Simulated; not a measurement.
Start of a relaxation of (Al,In)As alloy cell Al5In3As8 (zinc blende start), prepared with a machine-learned potential:

```
CELL_PARAMETERS angstrom
     -5.90402     5.90402     5.90402
      5.90402    -5.90402     5.90402
      5.90402     5.90402    -5.90402
ATOMIC_POSITIONS crystal
  Al 0.99952 0.24953 0.75000
  Al 0.99114 0.49114 0.49114
  In 0.99294 0.74295 0.25000
  In 0.25000 0.00706 0.75706
  Al 0.00000 0.00886 0.00000
  In 0.24294 0.25000 0.49295
  Al 0.25000 0.49952 0.24952
  In 0.50706 0.75706 0.75000
  In 0.25706 0.75000 0.00706
  Al 0.50886 0.00000 0.50000
  Al 0.50048 0.25048 0.25000
  In 0.75000 0.49295 0.74295
  Al 0.50000 0.50000 0.00886
  Al 0.74952 0.75000 0.49952
  Al 0.75000 0.00048 0.25048
  Al 0.75048 0.25000 0.00048
  As 0.24669 0.48277 0.99880
  As 0.23420 0.73420 0.73420
  As 0.26580 0.00000 0.50000
  As 0.51723 0.26392 0.01603
  As 0.25331 0.25210 0.23608
  As 0.50000 0.50000 0.76580
  As 0.49880 0.74669 0.48277
  As 0.76393 0.01603 0.01723
  As 0.51603 0.01723 0.26392
  As 0.75210 0.23608 0.75331
  As 0.74790 0.50120 0.48397
  As 0.00000 0.76580 0.00000
  As 0.73608 0.75331 0.25210
  As 0.98277 0.99880 0.74669
  As 0.98397 0.24790 0.50120
  As 0.00120 0.48397 0.24790
```

The numbers are results of PBE (plane waves to 420 eV, PAW), not measurements. Scalar-relativistic, without spin–orbit coupling. Its k-point mesh 3×3×3, Fermi–Dirac width 0.01 eV.

Held fixed: nothing of the cell; free forces relaxed under 0.03 eV/Å.

Task: What does it relax into, and how much energy is released?

Result: The energy falls by 0.073 eV, and the end has space group I2_13, which the start had and the run cannot lower.

```
CELL_PARAMETERS angstrom
     -5.88990     5.88990     5.88990
      5.88990    -5.88990     5.88990
      5.88990     5.88990    -5.88990
ATOMIC_POSITIONS crystal
  Al 0.99529 0.24529 0.75000
  Al 0.99142 0.49142 0.49142
  In 0.99589 0.74589 0.25000
  In 0.25000 0.00411 0.75411
  Al 0.00000 0.00858 0.00000
  In 0.24589 0.25000 0.49589
  Al 0.25000 0.49529 0.24529
  In 0.50411 0.75411 0.75000
  In 0.25411 0.75000 0.00411
  Al 0.50858 0.00000 0.50000
  Al 0.50471 0.25471 0.25000
  In 0.75000 0.49589 0.74589
  Al 0.50000 0.50000 0.00858
  Al 0.74529 0.75000 0.49529
  Al 0.75000 0.00471 0.25471
  Al 0.75471 0.25000 0.00471
  As 0.24569 0.48325 0.99682
  As 0.23435 0.73435 0.73435
  As 0.26565 0.00000 0.50000
  As 0.51675 0.26244 0.01357
  As 0.25431 0.25114 0.23756
  As 0.50000 0.50000 0.76565
  As 0.49682 0.74569 0.48325
  As 0.76244 0.01357 0.01675
  As 0.51357 0.01675 0.26244
  As 0.75114 0.23756 0.75431
  As 0.74886 0.50318 0.48643
  As 0.00000 0.76565 0.00000
  As 0.73756 0.75431 0.25114
  As 0.98325 0.99682 0.74569
  As 0.98643 0.24886 0.50318
  As 0.00318 0.48643 0.24886
```
